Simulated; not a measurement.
Fermi-surface figures of metals: TiAl3 (I4/mmm) under several functionals (unnamed code without spin-orbit coupling). The PBE cell:

```cif
data_Al3Ti
_chemical_formula_sum 'Ti1 Al3'
_space_group_name_H-M_alt 'P 1'
_space_group_IT_number 1
_cell_length_a 5.09433
_cell_length_b 5.09433
_cell_length_c 5.09433
_cell_angle_alpha 135.635
_cell_angle_beta 135.635
_cell_angle_gamma 64.545
loop_
_space_group_symop_operation_xyz
  'x, y, z'
loop_
_atom_site_label
_atom_site_type_symbol
_atom_site_fract_x
_atom_site_fract_y
_atom_site_fract_z
_atom_site_occupancy
Ti1 Ti 0.00000 0.00000 0.00000 1
Al1 Al 0.50000 0.50000 0.00000 1
Al2 Al 0.75000 0.25000 0.50000 1
Al3 Al 0.25000 0.75000 0.50000 1
```

| Functional | cell relaxed with | volume (Å³/atom) | density of states at the Fermi level per atom | Drude plasma energy | root-mean-square Fermi velocity |
|---|---|---|---|---|---|
| PBE | PBE | 15.93 | 0.43 states/eV | 4.2 eV | 5.0 ×10⁵ m/s |
| PBEsol | PBEsol | 15.57 | 0.42 states/eV | 4.2 eV | 5.0 ×10⁵ m/s |

For the density of states at the Fermi level per atom, PBE gives 0.43 states/eV and PBEsol 0.42 states/eV: the two agree within 2 %.

The PBE and PBEsol rows stand on cells whose volumes differ by 2.4 %, so the difference holds the effect of the cell as well as that of the functional.

Metals at this level; values at 300 K, both spins, means over directions. As a rough test of the mesh, the Fermi surface's spin-summed area under PBE is 20.8 Å⁻² from every second k point and 21.0 Å⁻² from the full mesh. Spin-orbit coupling is left out.

Computed structure with no diffraction record at hand here (it may be known, metastable or hypothetical): TiAl3 (I4/mmm).
